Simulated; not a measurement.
## A computed series for Ta: response to strain

The reference is Ta in the bcc (W type) structure (space group Im-3m, No. 229; a = 3.306 Å; relaxed with 0.1 eV smearing). Axes: x, y, z lie along the cube axes.

Strains are applied to the cell and any free atomic positions relax; under biaxial strain the out-of-plane vector relaxes too.

All numbers come from DFT with r2SCAN, PAW potentials and a 500 eV plane-wave cutoff, spin-orbit coupling left out.

Candidates:
(a) biaxial strain −2.50 %, plane normal [111], relaxed out of plane
(b) biaxial strain −1.25 %, plane normal [111], relaxed out of plane
(c) biaxial strain −2.08 %, plane normal [111], relaxed out of plane
(d) biaxial strain −0.83 %, plane normal [111], relaxed out of plane
(e) biaxial strain −1.67 %, plane normal [111], relaxed out of plane

Notes on the quantities. energy relative to the base: free energy F.

Problem. Estimate the energy of each relative to the base, in meV/atom, and list them from the lowest up.

Solution. (d) biaxial strain −0.83 %, plane normal [111], relaxed out of plane (+2.4 meV/atom), (b) biaxial strain −1.25 %, plane normal [111], relaxed out of plane (+5.5 meV/atom), (e) biaxial strain −1.67 %, plane normal [111], relaxed out of plane (+9.9 meV/atom), (c) biaxial strain −2.08 %, plane normal [111], relaxed out of plane (+15 meV/atom), (a) biaxial strain −2.50 %, plane normal [111], relaxed out of plane (+22 meV/atom)

No phonon test of stability was made. All final runs are without spin polarisation.
